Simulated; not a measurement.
zinc blende BeTe, (110) cell, strained to CuCl (held in plane at the lattice of CuCl): strain -4.23 and -4.24 % in plane, +2.41 % along the normal after relaxing.

```xyz
4
Lattice="3.8354 0.0000 0.0000 0.0000 5.4238 0.0000 0.0000 0.0000 4.1016" Properties=species:S:1:pos:R:3 pbc="T T T"
Be     0.0000    -0.0267     0.0000
Te     1.9177     1.3827     0.0000
Be     1.9177     2.6852     2.0508
Te     0.0000     4.0946     2.0508
```

Levels used, each named beside its values: PBE (plane waves to 420 eV, PAW); r2SCAN (plane waves to 500 eV, PAW); PBE with spin-orbit coupling (plane waves to 420 eV, PAW); HSE06 (plane waves to 420 eV, PAW). Geometries and values that name no level are of the first. Values not marked SOC have no spin–orbit coupling. Its k-point mesh 8×6×8, Fermi–Dirac width 0.01 eV. HSE06 ran on meshes of its own (5×4×5); its edges and gaps are taken over the mesh and over extra points off it, mostly where PBE has its edges.

All levels ran on one geometry.

| level | mesh | gap (eV) | valence edge over the mean potential (eV) | conduction edge (eV) |
|---|---|---|---|---|
| PBE | 8×6×8 | 1.25 | 1.63 | 2.88 |
| r2SCAN | 8×6×8 | 1.55 | 1.49 | 3.04 |
| HSE06 | 5×4×5 | … | … | … |
| PBE+SOC | 8×6×8 | 1.01 | 1.86 | 2.88 |

Question: Complete the blanks.

Answer: 
- HSE06, gap (eV): 1.89
- HSE06, valence edge over the mean potential (eV): 1.19
- HSE06, conduction edge (eV): 3.08
